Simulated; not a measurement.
Output of an unnamed-code run (abridged):

```
WARN dft: RAYON_NUM_THREADS=1 ignored (pool sized by the plan → 1); use --threads N
Pseudopotentials: kind: paw
Pseudopotential: Ca, paw, valence charge 10
Pseudopotential: Br, paw, valence charge 7
Crystal: 6 atoms, lattice volume = 203.658 Å³
Basis set: ecut = 420 eV, 4007 PW (Γ), exchange–correlation on 90×96×60 points (8 copies of the dense FFT grid, shifted against one another)
Bands: 30, of which v1, the nominal top of the filled ones, is band 24 counted from 1 (23 counted from 0)
Symmetry: 2 space group operations
Space group: P2 (ITA 3), of the structure as read, at distance tolerance 5.9e-5 Å
k-points: 15 of 45 (time reversal used)
PAW frozen core: Ca, regenerated for the run's functional, and the local potential with it
PAW frozen core: Br, regenerated for the run's functional, and the local potential with it
Initial density: superposition of atomic densities (neutral atoms: chi_scale 0, normalization atom), corrected by the library's trained network
Initial wavefunctions: pseudopotential atomic-orbital guess
Eigensolver: davidson
Functional: x = pbesol(κ = 0.804, μ = 0.12345679012345678), c = pbesol(β = 0.046)
SCF iter   1: F=—  HF=-14545.496784 eV  |F-HF|=—  |Δ(HF+E_count)|=         —  Δρ=1.92e-3  dr2=9.37e-3  ethr=1.77e-3  ⟨swp⟩=7.3  Hψ=1923  notcnv=0  defer=54
all-band conjugate gradients solve this SCF's bands
preconditioner: auto → Resta (q_TF=auto, 2.144 Å⁻¹)
SCF iter   2: F=—  HF=-14545.496770 eV  |F-HF|=—  |Δ(HF+E_count)|=   1.49e-5  Δρ=1.06e-3  dr2=3.15e-3  ethr=1.95e-5  ⟨swp⟩=5.0  Hψ=1188  notcnv=0  defer=60
SCF iter   3: F=—  HF=-14545.496792 eV  |F-HF|=—  |Δ(HF+E_count)|=   2.29e-5  Δρ=3.20e-4  dr2=2.39e-4  ethr=6.57e-6  ⟨swp⟩=2.7  Hψ=710  notcnv=0  defer=60
SCF iter   4: F=—  HF=-14545.496760 eV  |F-HF|=—  |Δ(HF+E_count)|=   3.25e-5  Δρ=1.12e-4  dr2=2.82e-5  ethr=4.98e-7  ⟨swp⟩=2.1  Hψ=632  notcnv=0  defer=59
SCF iter   5: F=—  HF=-14545.496791 eV  |F-HF|=—  |Δ(HF+E_count)|=   3.06e-5  Δρ=1.96e-5  dr2=1.46e-6  ethr=5.88e-8  ⟨swp⟩=2.0  Hψ=628  notcnv=0  defer=59
SCF iter   6: F=-14545.496794 eV  HF=-14545.496794 eV  |F-HF|=1.49e-7  |Δ(HF+E_count)|=   3.09e-6  Δρ=4.94e-6  dr2=9.22e-8  ethr=2.08e-10  ⟨swp⟩=16.3  Hψ=3732  notcnv=0
SCF 1 converged in 6 iterations: F = -14545.496794 eV  dr2 = 9.22e-8
SCF converged after 6 iterations
Free energy (F): -14545.496794 eV
Harris-Foulkes:  -14545.496794 eV  (|F-HF|=1.49e-7)
Internal energy: -14545.496794 eV  (E = F + TS)
E sigma→0 (E₀):  -14545.496794 eV
Fermi energy:    1.799782 eV
--- Per-component energies (eV) ---
  E_band       = -444.710391
  E_kinetic    = 1088.240086
  E_local      = -2808.703732  (includes V_loc(G=0)·N_el)
  E_nonlocal   = 410.886932
  E_hartree    = 898.903071
  E_xc         = -1318.771966
  E_vxc        = -757.073029  (∫ρ·V_xc dr)
  E_paw        = -10484.538872  (= ΣΔE_a)
  E_vpaw       = -175.873174  (= ΣTr[D̂ρ^β])
  E_aug_tail   = -0.000011  (compensation charges beyond the density's cutoff)
  E_ewald      = -2332.118972
  E_core_change = 0.606670  (= ΣΔE_core)
  E_smearing   = -0.000000  (= −TS)
  E_closure    = 0.000000  (closes the sum)
  Σ components = -14545.496794   (vs F -14545.496794, Δ=0.00e0)
--- Forces (eV/Å), atoms counted from 1 ---
  atom   1  Ca     0.00000000    -0.00000000    -0.15388275
  atom   2  Ca     0.00000000    -0.00000000    -0.00400440
  atom   3  Br     0.06191206     0.03885221     0.00330470
  atom   4  Br    -0.06191206    -0.03885221     0.00330470
  atom   5  Br     0.05625062    -0.03455602     0.07564258
  atom   6  Br    -0.05625062     0.03455602     0.07564258
  max |Σ_I F_I| component: 7.42e-6 eV/Å
--- Stress (GPa, compression-positive) ---
       -1.249528      -0.013443       0.000000
       -0.013443      -1.221192       0.000000
        0.000000       0.000000      -1.481884
  P = ⅓ Tr σ = -1.3175 GPa (-13.175 kbar)
  The stress holds the Pulay correction. Without it, at fixed plane waves, as pw.x and ABINIT print it: P = -1.3274 GPa
--- Band table (eV; the first three rows and the last of 15) ---
  k-point 0: bands = ["-37.2922", "-37.2889", "-18.4043", "-18.4026", "-18.3808", "-18.3793", "-18.3689", "-18.3652", "-11.3939", "-11.0544", "-10.9990", "-10.9911", "-1.0634", "0.0385", "0.0453", "0.2368", "0.5581", "0.6174", "0.6632", "0.6888", [...]
  k-point 1: bands = ["-37.2918", "-37.2884", "-18.3989", "-18.3968", "-18.3858", "-18.3827", "-18.3799", "-18.3783", "-11.3171", "-11.0391", "-11.0074", "-11.0009", "-0.8797", "0.0699", "0.1793", "0.1978", "0.3136", "0.4203", "0.7044", "0.7510", [...]
  k-point 2: bands = ["-37.2911", "-37.2877", "-18.4131", "-18.4107", "-18.3906", "-18.3875", "-18.3786", "-18.3761", "-11.1570", "-11.0487", "-11.0204", "-11.0177", "-0.4639", "-0.0528", "-0.0293", "0.0773", "0.1986", "0.3259", "0.6719", "0.6753", [...]
  k-point 14: bands = ["-37.2910", "-37.2877", "-18.4142", "-18.4130", "-18.3880", "-18.3864", "-18.3783", "-18.3769", "-11.1026", "-11.0661", "-11.0419", "-11.0327", "-0.6167", "-0.5035", "-0.1033", "-0.0757", "0.3602", "0.5467", "0.6627", [...]
```

The structure:

```
CELL_PARAMETERS angstrom
      6.68825     0.00000     0.00000
      0.00000     6.94006     0.00000
      0.00000     0.00000     4.38760
ATOMIC_POSITIONS crystal
  Ca 0.00000 0.00000 0.01140
  Ca 0.50000 0.50000 0.50000
  Br 0.27545 0.32747 0.00000
  Br 0.72455 0.67253 0.00000
  Br 0.77545 0.17253 0.50000
  Br 0.22455 0.82747 0.50000
```

Task: Write an input that gives this output.

Result: Other spellings and defaults could give the same log, and not every line can be read from it. The input that was run (DFT, PBEsol, plane waves, default PAW files made with PBE):

Unnamed-code input:
```yaml
crystal:
  lattice:
    - [6.68824500, 0.00000000, 0.00000000]
    - [0.00000000, 6.94005800, 0.00000000]
    - [0.00000000, 0.00000000, 4.38759900]
  atoms:
    - { symbol: Ca, position: [0.00000000, 0.00000000, 0.01139600] }
    - { symbol: Ca, position: [0.50000000, 0.50000000, 0.50000000] }
    - { symbol: Br, position: [0.27545000, 0.32747000, 0.00000000] }
    - { symbol: Br, position: [0.72455000, 0.67253000, 0.00000000] }
    - { symbol: Br, position: [0.77545000, 0.17253000, 0.50000000] }
    - { symbol: Br, position: [0.22455000, 0.82747000, 0.50000000] }
basis:
  ecutwfc: 420.0 eV
kpoints:
  mp_grid: { grid: [3, 3, 5] }
hamiltonian:
  xc: pbesol
  pseudopotentials: { kind: paw }
scf:
  occupations: { method: fixed }
output:
  forces: true
  eigenvalues: true
  stress: true
```

The starting cell comes from a database of computed structures (which also holds hypothetical and non-ambient phases and stackings), without a prior relaxation at this level. Its lattice was rescaled by up to half a per cent. One atom was moved a little off its site on purpose. The unnamed code's pressure includes its estimate of the finite-basis (Pulay) stress.

The unnamed code is an electronic-structure program.
